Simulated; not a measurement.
```yaml
crystal:
  lattice:
    - [3.05781, 0.00000, 0.00000]
    - [-1.52891, 2.64814, 0.00000]
    - [0.00000, 0.00000, 44.97261]
  atoms:
    - { symbol: Li, position: [0.00000, 0.00000, 0.00003] }
    - { symbol: Li, position: [0.66667, 0.33333, 0.05558] }
    - { symbol: Li, position: [0.33333, 0.66667, 0.11109] }
    - { symbol: Li, position: [0.00000, 0.00000, 0.16663] }
    - { symbol: Li, position: [0.33333, 0.66667, 0.22221] }
    - { symbol: Li, position: [0.00000, 0.00000, 0.27779] }
    - { symbol: Li, position: [0.33333, 0.66667, 0.33337] }
    - { symbol: Li, position: [0.00000, 0.00000, 0.38891] }
    - { symbol: Li, position: [0.66667, 0.33333, 0.44442] }
    - { symbol: Li, position: [0.33333, 0.66667, 0.49997] }
    - { symbol: Li, position: [0.66667, 0.33333, 0.55554] }
    - { symbol: Li, position: [0.33333, 0.66667, 0.61112] }
    - { symbol: Li, position: [0.66667, 0.33333, 0.66670] }
    - { symbol: Li, position: [0.33333, 0.66667, 0.72224] }
    - { symbol: Li, position: [0.00000, 0.00000, 0.77776] }
    - { symbol: Li, position: [0.66667, 0.33333, 0.83330] }
    - { symbol: Li, position: [0.00000, 0.00000, 0.88888] }
    - { symbol: Li, position: [0.66667, 0.33333, 0.94446] }
```

The numbers are results of PBE (plane waves to 420 eV, PAW), not measurements. Spin–orbit coupling is left out. Its k-point mesh 27×27×3, Fermi–Dirac width 0.1 eV.

Question: Which polytype is this, and how does it compare with the cubic form?

Answer: Li 18R (hcchhh), stacking ACBABABACBCBCBACAC, hexagonality 67 %, space group R-3m (a stacking that need not occur in nature); 0 meV/atom against 3C, layer spacing over a = 0.8171 (ideal 0.8165).
